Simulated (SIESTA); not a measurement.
A working SIESTA input for LaInAu (P-62m, 9 atoms in the cell) (DFT, GGA PBEsol, numerical atomic orbitals DZP, PseudoDojo PBEsol standard norm-conserving potentials (rewritten from UPF to PSML)):

```
# files in the folder: La.psml In.psml Au.psml (PseudoDojo PBEsol standard)
SystemName  LaInAu
SystemLabel siesta

NumberOfAtoms                9
NumberOfSpecies              3
%block ChemicalSpeciesLabel
  1 57 La
  2 49 In
  3 79 Au
%endblock ChemicalSpeciesLabel
LatticeConstant              7.845290 Ang
%block LatticeVectors
     1.000000000    0.000000000    0.000000000
    -0.500000000    0.866025348    0.000000000
     0.000000000    0.000000000    0.547573130
%endblock LatticeVectors
AtomicCoordinatesFormat      Ang
%block AtomicCoordinatesAndAtomicSpecies
     4.595378617    0.000000000    2.147935000  1
     1.624955691    2.814505635    2.147935000  1
    -2.297689309    3.979714365    2.147935000  1
    -0.965519840    1.672329311    0.000000000  2
     1.931039681    0.000000000    0.000000000  2
     2.957125160    5.121890689    0.000000000  2
     3.922648923    2.264737735    0.000000000  3
    -0.000003923    4.529482265    0.000000000  3
     0.000000000    0.000000000    2.147935000  3
%endblock AtomicCoordinatesAndAtomicSpecies

XC.functional                GGA
XC.authors                   PBEsol
PAO.BasisSize                DZP
PAO.EnergyShift              0.005 Ry
MeshCutoff                   400 Ry
%block kgrid.MonkhorstPack
    4   0   0  0.0
    0   4   0  0.0
    0   0   5  0.0
%endblock kgrid.MonkhorstPack
OccupationFunction           MP
OccupationMPOrder            1
ElectronicTemperature        1160.45 K

MaxSCFIterations             150
SCF.Mixer.Method             Pulay
SCF.Mixer.Weight             0.25
SCF.Mixer.History            6
SCF.DM.Tolerance             1.0E-05
Diag.ParallelOverK           true
WriteForces                  true
```

The run converged in 13 iterations: free energy E − TS -20314.5369 eV; Fermi level (on the code's own zero) -4.28 eV; pressure -1.63 GPa; largest force (vector length) 0.166 eV/Å. Each of these slips is then made, one at a time:

(1)
```diff
-SystemName  LaInAu
+SystemName  siesta
-AtomicCoordinatesFormat      Ang
+AtomicCoordinatesFormat      Bohr
```

(2)
```diff
-MeshCutoff                   400 Ry
+MeshCutoff                   30 Ry
```

Q: How does each altered input end?

A: 
(1) Cartesian coordinates given in Å are read as bohr, which crowds the atoms together in an unchanged cell. The run converged in 17 iterations without an error; against the sound input the free energy goes up by 56.0 eV/atom, the pressure goes from -1.63 to 734.6 GPa and the largest force goes from 0.166 to 342.0 eV/Å.

(2) A real-space grid far too coarse for these potentials; the orbital basis is unchanged. The run converged in 14 iterations without an error; against the sound input the free energy drops by 1.34 eV/atom, the pressure goes from -1.63 to 27.20 GPa and the largest force goes from 0.166 to 9.745 eV/Å.

The starting cell comes from a database of computed structures (which also holds hypothetical and non-ambient phases and stackings), without a prior relaxation at this level. Values carry the incompleteness of an atom-centred basis.

Left out of this page: 2 runs of the series outside the window shown, repeating another row's setting, or not comparable; 1 run of the series stopped by limits of time or memory.
